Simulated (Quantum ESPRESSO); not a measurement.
A self-consistent single point of BaPbO3 (C2/m, 10 atoms in the cell) with Quantum ESPRESSO.

Method: PBEsol, GBRV 1.5 ultrasoft (PBESOL) pseudopotentials (plane waves; Quantum ESPRESSO).

```
BaPbO3
1.0
    4.26255    -4.24401     0.00000
    4.26255     4.24401     0.00000
   -4.20083     0.00000     4.27875
Ba Pb O
2 2 6
Cartesian
  2.16043   0.00000   4.25556
  2.16383   0.00000   0.02319
  0.03086  -2.12201   2.13938
  0.03086   2.12201   2.13938
 -0.30586   0.00000   1.87824
  4.63012   0.00000   2.40051
  4.26255  -1.80311   0.00000
  4.26255   1.80311   0.00000
  2.16213  -1.75592   2.13938
  2.16213   1.75592   2.13938
```

Reference input (self-consistent single point, DFT, PBEsol, plane waves, GBRV 1.5 ultrasoft (PBESOL) pseudopotentials): ecutwfc = 40 Ry; ecutrho = 200 Ry; occupations = smearing; smearing = gauss; degauss = 0.0073499 Ry; potentials = {Ba: ba_pbesol_v1.uspp.F.UPF, Pb: pb_pbesol_v1.uspp.F.UPF, O: o_pbesol_v1.2.uspp.F.UPF}; K_POINTS = automatic 3 3 4 0 0 0; conv_thr = 1e-10 Ry; mixing_beta = 0.5. This run's input differs from it in these lines:

```diff
@@ -12,4 +12,4 @@
     ntyp = 3
-    ecutwfc = 40
-    ecutrho = 200
+    ecutwfc = 32
+    ecutrho = 160
     occupations = 'smearing'
```

The program printed (abridged):

```
     Self-consistent Calculation

     iteration #  1     ecut=    32.00 Ry     beta= 0.50

     negative rho (up, down):  2.172E-01 0.000E+00

     total energy              =    -661.01755762 Ry
     estimated scf accuracy    <       2.34371000 Ry

     iteration #  2     ecut=    32.00 Ry     beta= 0.50

     negative rho (up, down):  2.161E-01 0.000E+00

     total energy              =    -661.75215542 Ry
     estimated scf accuracy    <       0.86983676 Ry

     iteration #  3     ecut=    32.00 Ry     beta= 0.50

     negative rho (up, down):  2.129E-01 0.000E+00

     total energy              =    -661.88013831 Ry
     estimated scf accuracy    <       0.02080097 Ry

   [... 9 blocks of this kind left out ...]

     iteration # 13     ecut=    32.00 Ry     beta= 0.50

     negative rho (up, down):  2.124E-01 0.000E+00

     total energy              =    -661.88490614 Ry
     estimated scf accuracy    <          1.8E-10 Ry

     iteration # 14     ecut=    32.00 Ry     beta= 0.50

     negative rho (up, down):  2.124E-01 0.000E+00
     End of self-consistent calculation

     the Fermi energy is     9.4289 ev

!    total energy              =    -661.88490614 Ry
     estimated scf accuracy    <          9.5E-13 Ry
     smearing contrib. (-TS)   =      -0.00006369 Ry
     internal energy E=F+TS    =    -661.88484245 Ry

     convergence has been achieved in  14 iterations

     negative rho (up, down):  2.124E-01 0.000E+00

     Forces acting on atoms (cartesian axes, Ry/au):

     atom    1 type  1   force =     0.00084044    0.00000000    0.00085855
     atom    2 type  1   force =    -0.00084044    0.00000000   -0.00085855
     atom    3 type  2   force =     0.00000000    0.00000000    0.00000000
     atom    4 type  2   force =     0.00000000    0.00000000    0.00000000
     atom    5 type  3   force =     0.00011971    0.00000000   -0.00082617
   [... lines left out ...]
     Total force =     0.002321     Total SCF correction =     0.000000
   [... lines left out ...]

     negative rho (up, down):  2.124E-01 0.000E+00
          total   stress  (Ry/bohr**3)                   (kbar)     P=      -14.87
  -0.00009887   0.00000000   0.00000461          -14.54        0.00        0.68
   0.00000000  -0.00011021   0.00000000            0.00      -16.21        0.00
   0.00000461   0.00000000  -0.00009417            0.68        0.00      -13.85

   JOB DONE.
```

The run converged in 14 iterations. Against the reference run the free energy rises by 33.7 meV/atom, the pressure goes from 1.62 to -1.49 GPa, the largest force stays at 0.031 eV/Å and the gap between levels on the mesh moves little (0.274 to 0.273 eV). That gap is no sign of a semiconductor: BaPbO3 is known as a metallic conductor, and a 3 × 3 × 4 mesh can miss the k-points where its bands cross the Fermi level.

The starting cell comes from a database of computed structures (which also holds hypothetical and non-ambient phases and stackings), without a prior relaxation at this level. Its lattice was rescaled by a random factor within 2.5 % of one. Spin-orbit coupling is off.

Cost on one core of a shared machine: roughly 3 min.
